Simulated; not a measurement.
**A computed series for CuI: carrier doping**

Take CuI in the zinc blende structure (space group F-43m, No. 216) as the base.

```
CELL_PARAMETERS angstrom
      0.00000     3.03967     3.03967
      3.03967     0.00000     3.03967
      3.03967     3.03967     0.00000
ATOMIC_POSITIONS crystal
  I  0.75000 0.75000 0.75000
  Cu 0.00000 0.00000 0.00000
```

Carriers are added at fixed cell with a uniform background; the Fermi–Dirac width is that of 300 K.

Levels (PAW): PBE (420 eV, spin-orbit coupling left out); r2SCAN (500 eV, no spin-orbit coupling).

The base cell above is that of PBE; each level relaxes its own structures.

```tsv
case	shift of the gap caused by the change, PBE	shift of the gap caused by the change, r2SCAN
electrons 7.0×10^20 cm⁻³	-0.02 eV	-0.02 eV
electrons 1.5×10^21 cm⁻³	-0.04 eV	___
electrons 3.0×10^21 cm⁻³	-0.08 eV	___
holes 7.0×10^20 cm⁻³	+0.05 eV	+0.05 eV
holes 1.5×10^21 cm⁻³	+0.11 eV	___
holes 3.0×10^21 cm⁻³	+0.21 eV	+0.21 eV
```

Task: What belongs in the blanks?

Result: 
- electrons 1.5×10^21 cm⁻³, shift of the gap caused by the change, r2SCAN: -0.04 eV
- electrons 3.0×10^21 cm⁻³, shift of the gap caused by the change, r2SCAN: -0.08 eV
- holes 1.5×10^21 cm⁻³, shift of the gap caused by the change, r2SCAN: +0.11 eV

The two levels agree to within 0.01 eV in every case. They put the cases in the same order.

Charged cell with a jellium background: band edges are those of the host's band count, energies are not comparable with the neutral cell, and many-body gap narrowing is missing. With I present, leaving out spin-orbit coupling can change the band edges. Whether these cells are dynamically stable was not tested. The final runs are not spin-polarised.
